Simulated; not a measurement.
Consider SnS$_{2}$ in the CdI2 type structure (space group P-3m1, No. 164; a = 3.626 Å, c = 5.574 Å; layered, stacked along the Cartesian z axis). Axes: x lies along a and z along c of the hexagonal cell.

Level of theory: PBEsol-D3(BJ)/PAW, without spin-orbit coupling, earlier PAW set. The conduction-band minimum is given as a point of the Γ-centred 11 × 11 × 6 k-mesh, so its position is known only to within the mesh spacing.

Before the change:

* **Gap character**: indirect, K–Γ (87 % along) → k = (0, 0.455, 1/3) in the run's primitive reciprocal basis

It is then changed as follows: tensile biaxial strain of 1.06 % in the plane normal to [001], as in epitaxy on a mismatched substrate; the out-of-plane cell vector and the atoms relax.

Q: What does the calculation give for the in-plane stress and gap character after the change?

A: The mean in-plane stress (compression positive) is -1.5 GPa; the gap character stays the same: indirect, K–Γ (87 % along) → k = (0, 0.455, -1/3) in the strained run's primitive reciprocal basis. This is equivalent to the base's k = (0, 0.455, 1/3); the sign differs only because the two runs set the cell differently. With the strain, the valence band at Γ lies only about 5 meV below its maximum.

Stability against distortions was not tested.
